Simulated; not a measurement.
Bi(001) slab, cut from rhombohedral Bi: Bi24, 6 atomic planes, area 73 Å², cell height 21.8 Å with vacuum; both faces free, started from the bulk cut, in-plane cell fixed at 1.005 times the relaxed lattice. Level of theory: PBE (plane waves, PAW). Mean temperature 408 K, 7.6 ps sampled after 3.7 ps of Langevin dynamics; k-points: 2x2x1 mesh shifted by half a step in the plane; no spin polarisation or spin-orbit coupling. So thin a slab has no true bulk in its middle, and the cell admits only reconstructions that fit it.

A denser in-plane k-mesh moves the forces of one frame by 0.05 eV/Å rms. The shifted mesh also breaks the threefold symmetry of the slab, under which the mean in-plane shifts would vanish, so the shifts below may come from the mesh or the short run and are no sign of a reconstruction. Bonds are counted up to Bi-Bi 4.30 Å; heights count from the centre of mass.

```csv
plane (from the bottom),atoms,start height (Å),mean height (Å),spread of site heights (Å),"rms motion, normal (Å)","rms motion, in plane (Å)",in-plane shift from the start (Å),coordination
1,Bi4,-4.90,-5.04,0.01,0.15,0.19,0.10,3.5
2,Bi4,-3.26,-3.41,0.01,0.17,0.18,0.10,6.2
3,Bi4,-0.82,-0.81,0.01,0.15,0.17,0.02,6.4
4,Bi4,0.82,0.81,0.01,0.15,0.17,0.02,6.4
5,Bi4,3.26,3.41,0.01,0.15,0.19,0.10,6.3
6,Bi4,4.90,5.04,0.01,0.13,0.19,0.11,3.5
```
